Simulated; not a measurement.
# Configurations in cells of BN (P6₃/mmc)

Each row is the first configuration less the second in one cell. Values in eV.

All numbers come from an electronic-structure code, plane waves with PAW, the program's default PAW set, cutoff 420 eV, 500 eV for r2SCAN. The structures are at rest with PBE+D3(BJ), within the held lattices; other levels are single points on them. HSE06 runs on coarser k-point meshes, mended by the PBE difference between the two meshes. Some cells are metallic or hold partly filled levels, where a hybrid on a coarse mesh is less sure. Neutral cells; Fermi-Dirac smearing of at most 0.05 eV in the solids, energies taken to zero width. The lattices are those relaxed with PBE+D3(BJ), so at other levels the solids can be strained, which adds to the spread. Larger cells are relaxed from a start prepared with the learned potential CHGNet, on a coarser mesh till forces fall under 0.03 eV/Å, which some starts already meet. A dispersion term (D3(BJ), or D4 for r2SCAN) was computed beside these levels and is taken off wherever the name lacks it. The PAW files were made for PBE and serve at the other functionals too. Space groups of crystals are read within 0.01 Å. No zero-point or thermal terms. No structure search was made; lower ones may exist. Spin-orbit coupling is left out. The d electrons get no Hubbard U. Spin states are those reached from the starting moments, not proven ground states. Values are for these cell sizes. BN(0001) layer with Ru (bound to 3 B and 3 N, above the top plane) less BN(0001) layer with Ru (bound to 1 N and 3 B, above the top plane); parallel moments: The state moves with the level: the second configuration is free of partly filled levels with r2SCAN but metallic or partly filled with PBE. BN(0001) layer with Ru (bound to 3 B and 3 N, above the top plane) less BN(0001) layer with Ru (bound to 1 N and 3 B, above the top plane); parallel moments: The state moves with the level: the second configuration is free of partly filled levels with r2SCAN+D4 but metallic or partly filled with PBE. For some rows a cell is symmetric and got no random move, so less symmetric positions weren't tried.

| system | PBE | PBE+D3(BJ) | r2SCAN | r2SCAN+D4 | HSE06 |
|---|---|---|---|---|---|
| BN(0001) layer with Ru (bound to 3 B and 3 N, above the top plane) less BN(0001) layer with Ru (bound to 1 N and 3 B, above the top plane); parallel moments | -0.53 | -0.54 | -0.58 | -0.58 | -1.11 |
| BN(0001) layer with W (bound to 1 N and 3 B, above the top plane) less BN(0001) layer with W (bound to 3 B and 3 N, above the top plane); parallel moments | -0.64 | -0.58 | -0.83 | -0.82 | -0.97 |
| BN(0001) layer with Mo (no bond, above the top plane) less BN(0001) layer with Mo (bound to 3 B and 3 N, above the top plane); parallel moments | -1.04 | -1.00 | -1.87 | -1.90 | -1.66 |
| BN(0001) layer with Cu (no bond, above the top plane) less BN(0001) layer with Cu (bound to 1 N, above the top plane); parallel moments | 0.12 | (withheld) | 0.19 | 0.16 | 0.04 |
| BN(0001) layer with Ir (bound to 1 N and 3 B, above the top plane) less BN(0001) layer with Ir (bound to 3 B and 3 N, above the top plane); parallel moments | -0.16 | -0.15 | 0.36 | 0.36 | 0.53 |
| BN(0001) layer with Rh (bound to 3 B and 3 N, above the top plane) less BN(0001) layer with Rh (bound to 1 N and 3 B, above the top plane); parallel moments | 0.10 | (withheld) | 0.23 | 0.21 | 0.66 |

Problem. Some entries are withheld; supply them.

Solution. 
- BN(0001) layer with Cu (no bond, above the top plane) less BN(0001) layer with Cu (bound to 1 N, above the top plane); parallel moments, PBE+D3(BJ): 0.09
- BN(0001) layer with Rh (bound to 3 B and 3 N, above the top plane) less BN(0001) layer with Rh (bound to 1 N and 3 B, above the top plane); parallel moments, PBE+D3(BJ): 0.09
